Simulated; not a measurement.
**Response to strain in MgO**

Base system: MgO in the rock salt structure (space group Fm-3m, No. 225).

```yaml
crystal:
  lattice:
    - [0.00000, 2.12687, 2.12687]
    - [2.12687, 0.00000, 2.12687]
    - [2.12687, 2.12687, 0.00000]
  atoms:
    - { symbol: Mg, position: [0.00000, 0.00000, 0.00000] }
    - { symbol: O, position: [0.50000, 0.50000, 0.50000] }
```

Cartesian axes are those of the cell as printed.

Strains are applied to the cell and any free atomic positions relax; under biaxial strain the out-of-plane vector relaxes too.

Calculations: PBE (PAW; 420 eV plane waves; no spin-orbit coupling).

Notes on the quantities. pressure: mean of the normal stresses, compression positive.

```json
[
 {"case": "base", "shortest interatomic distance": "2.127 Å", "band gap": "4.46 eV", "pressure": "0.01 GPa"},
 {"case": "biaxial strain −3.00 %, plane normal [001], relaxed out of plane", "shortest interatomic distance": "2.063 Å", "band gap": "4.76 eV", "pressure": "7.21 GPa"},
 {"case": "biaxial strain −2.50 %, plane normal [001], relaxed out of plane", "shortest interatomic distance": "2.074 Å", "band gap": "4.71 eV", "pressure": "5.81 GPa"},
 {"case": "biaxial strain −2.00 %, plane normal [001], relaxed out of plane", "shortest interatomic distance": "2.084 Å", "band gap": "4.66 eV", "pressure": "4.50 GPa"},
 {"case": "biaxial strain −1.00 %, plane normal [001], relaxed out of plane", "shortest interatomic distance": "2.106 Å", "band gap": "4.56 eV", "pressure": "2.11 GPa"},
 {"case": "biaxial strain −0.50 %, plane normal [001], relaxed out of plane", "shortest interatomic distance": "2.116 Å", "band gap": "4.51 eV", "pressure": "1.02 GPa"},
 {"case": "biaxial strain +1.00 %, plane normal [001], relaxed out of plane", "shortest interatomic distance": "2.113 Å", "band gap": "4.32 eV", "pressure": "-1.85 GPa"},
 {"case": "biaxial strain +2.00 %, plane normal [001], relaxed out of plane", "shortest interatomic distance": "2.100 Å", "band gap": "4.19 eV", "pressure": "-3.47 GPa"},
 {"case": "biaxial strain +2.50 %, plane normal [001], relaxed out of plane", "shortest interatomic distance": "2.094 Å", "band gap": "4.12 eV", "pressure": "-4.21 GPa"},
 {"case": "biaxial strain +3.00 %, plane normal [001], relaxed out of plane", "shortest interatomic distance": "2.088 Å", "band gap": "4.05 eV", "pressure": "-4.89 GPa"}
]
```

No phonon test of stability was made.
